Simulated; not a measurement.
Starting geometry of a relaxation of a model of amorphous In9Ga9Zn9O37Ca, as a machine-learned potential (CHGNet) left it. It is a model cell: composition and starting density were chosen by hand, and all elements were melted together.

```
CELL_PARAMETERS angstrom
      9.37268     0.00000     0.00000
      0.00000     9.37268     0.00000
      0.00000     0.00000     9.37268
ATOMIC_POSITIONS crystal
  In 0.94832 0.86907 0.20366
  In 0.27516 0.92752 0.17333
  In 0.51950 0.40463 0.42841
  In 0.83165 0.96096 0.81664
  In 0.59116 0.64075 0.12982
  In 0.57822 0.05468 0.15793
  In 0.18177 0.67958 0.94382
  In 0.22961 0.56301 0.30407
  In 0.54780 0.16879 0.79556
  Ga 0.19927 0.02650 0.80213
  Ga 0.37675 0.10884 0.52118
  Ga 0.66858 0.69165 0.61075
  Ga 0.02910 0.14756 0.04591
  Ga 0.87132 0.55865 0.81472
  Ga 0.79856 0.24585 0.28676
  Ga 0.49599 0.51818 0.84155
  Ga 0.77997 0.94985 0.45808
  Ga 0.90062 0.54458 0.14725
  Zn 0.45152 0.80921 0.37921
  Zn 0.08349 0.81459 0.57066
  Zn 0.31671 0.64481 0.60134
  Zn 0.32617 0.31623 0.02712
  Zn 0.89678 0.49390 0.47873
  Zn 0.13289 0.23581 0.35210
  Zn 0.46420 0.85596 0.84618
  Zn 0.84540 0.24582 0.64148
  Zn 0.72056 0.32726 0.00509
  O  0.25205 0.76671 0.44394
  O  0.81332 0.73467 0.73947
  O  0.94021 0.43208 0.67959
  O  0.62134 0.96599 0.91535
  O  0.49066 0.84726 0.16308
  O  0.96068 0.96815 0.99752
  O  0.14917 0.74018 0.16012
  O  0.40006 0.02506 0.34291
  O  0.38846 0.35870 0.81765
  O  0.91909 0.27455 0.43679
  O  0.23104 0.35609 0.20370
  O  0.93172 0.82947 0.42725
  O  0.16443 0.19581 0.90866
  O  0.78097 0.02876 0.26973
  O  0.51836 0.22258 0.02228
  O  0.52053 0.23139 0.57986
  O  0.68703 0.50650 0.88779
  O  0.77367 0.20853 0.83792
  O  0.99659 0.54111 0.96953
  O  0.38082 0.01483 0.70915
  O  0.77152 0.05436 0.61744
  O  0.72227 0.45749 0.18298
  O  0.27490 0.89441 0.93945
  O  0.46380 0.59520 0.30833
  O  0.62129 0.83446 0.48877
  O  0.39956 0.59966 0.99553
  O  0.00316 0.54332 0.31518
  O  0.80316 0.72142 0.12294
  O  0.30624 0.46069 0.50531
  O  0.04397 0.95909 0.71229
  O  0.15219 0.65223 0.72604
  O  0.90343 0.27723 0.11664
  O  0.49178 0.68176 0.71918
  O  0.60479 0.23768 0.30361
  O  0.69233 0.51840 0.52586
  O  0.19579 0.17788 0.53977
  O  0.10274 0.06360 0.21842
  Ca 0.17682 0.36534 0.69044
```

Level of theory: PBE, scalar-relativistic without spin-orbit coupling (plane waves to 420 eV, PAW). Sampling: the zone centre alone; Fermi-Dirac width 0.02 eV; no spin polarisation. The cell may change its shape at fixed volume.

Neighbours within In-In 3.12 Å, In-Ga 2.90 Å, In-Zn 2.90 Å, In-O 2.74 Å, In-Ca 3.50 Å, Ga-Ga 2.68 Å, Ga-Zn 2.68 Å, Ga-O 2.26 Å, Ga-Ca 3.28 Å, Zn-Zn 2.68 Å, Zn-O 2.42 Å, Zn-Ca 3.28 Å, O-O 1.58 Å, O-Ca 2.90 Å, Ca-Ca 3.87 Å count as bonded. Two cations that share two anions don't count as bonded, nor two that share one unless they lie closer than In-In 3.04 Å, In-Ga 2.82 Å, In-Zn 2.82 Å, In-Ca 3.40 Å, Ga-Ga 2.61 Å, Ga-Zn 2.61 Å, Ga-Ca 3.19 Å, Zn-Zn 2.61 Å, Zn-Ca 3.19 Å, Ca-Ca 3.77 Å.

Task: What does the relaxation do?

Result: The energy falls by 15 meV/atom in 26 steps, and the largest force component goes from 0.31 to 0.007 eV/Å. The calculation finished and met its thresholds. Stress components of up to 5.6 GPa stay. Mean coordination at one set of cut-offs (metal atoms count anions alone where O, N, F or Cl are present): In 5.56 to 5.56, Ga 4.00 to 4.11, Zn 4.22 to 4.22, O 3.51 to 3.54, Ca 6.00 to 6.00.

Task: Which 12 atoms move most, and how (Å, apart from the cell's own change and a common shift)?

Result: 
```csv
atom,dx,dy,dz
Zn20,0.20,1.32,-0.61
O31,0.01,-0.25,-0.71
O58,0.09,-0.55,0.39
Zn25,0.10,-0.29,0.47
Zn21,-0.39,0.20,0.21
O32,0.10,0.19,-0.42
O39,0.20,0.33,-0.19
Zn19,-0.05,-0.05,0.39
O63,-0.17,-0.16,-0.30
In6,-0.14,0.15,0.30
O43,-0.27,0.14,0.08
O28,-0.06,0.18,0.22
```
